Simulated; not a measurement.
Results of PBE (plane waves, PAW) for zinc-blende NaCl (model structure).

Numerical settings: plane-wave cutoff 500 eV, 10×10×10 k mesh, gaussian smearing 0.02 eV, scalar-relativistic PAW data made under PBE.

Cell (relaxed at this level):

```cif
data_Cl4Na4
_chemical_formula_sum 'Na4 Cl4'
_space_group_name_H-M_alt 'F-43m'
_space_group_IT_number 216
_space_group_name_Hall 'F -4 2 3'
_cell_length_a 6.25349
_cell_length_b 6.25349
_cell_length_c 6.25349
_cell_angle_alpha 90.000
_cell_angle_beta 90.000
_cell_angle_gamma 90.000
loop_
_atom_site_label
_atom_site_type_symbol
_atom_site_symmetry_multiplicity
_atom_site_Wyckoff_symbol
_atom_site_fract_x
_atom_site_fract_y
_atom_site_fract_z
_atom_site_occupancy
Na1 Na 4 a 0.00000 0.00000 0.00000 1
Cl1 Cl 4 d 0.75000 0.75000 0.75000 1
```
(The calculation used a cell of 2 atoms; values per cell refer to that cell.)

### Question
Give the computed band gap.

### Answer

* **band gap**: 4.85 eV (on the SCF k mesh)

Note: the relaxation could raise the start's symmetry but not lower it, so the cell can be a saddle point.

The computed numbers hold no vibrational or temperature effects.

A model structure was made by putting elements into a prototype or built by hand; it is no filed structure, need not be a known phase, and can be a saddle point held by its symmetry.
